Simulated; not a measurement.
Take Ca (space group I4/mmm, No. 139; a = 4.3305 Å, c = 4.3187 Å; a cell from a computed database, its experimental status unchecked; nearly body-centred cubic; relaxed with 0.1 eV smearing on a 22 × 22 × 22 k-mesh) as the base. Axes: x, y, z lie along a, b, c of the conventional cell.

Method: DFT with PBEsol, PAW potentials and a 420 eV plane-wave cutoff, spin-orbit coupling left out.

Before the change:

- Volume per atom = 40.49 Å³

It is then changed as follows: tensile biaxial strain of 1.05 % in the plane normal to [001], as in epitaxy on a mismatched substrate; the out-of-plane cell vector and the atoms relax.

What does the calculation give for the volume per atom after the change?

The volume per atom goes up by 0.09 Å³ (40.49 Å³ → 40.58 Å³).

The change holds for this mesh and smearing, which both cells share. The unstrained cell is soft against tetragonal distortion: with 0.05 eV smearing on a 15 × 15 × 15 mesh it relaxes to a = 4.419 Å, c = 4.140 Å and 40.41 Å³ per atom, a shift in volume about as large as the effect of the strain.

Stability against other distortions was not tested. This is not the structure that Ca has at room temperature and ambient pressure.
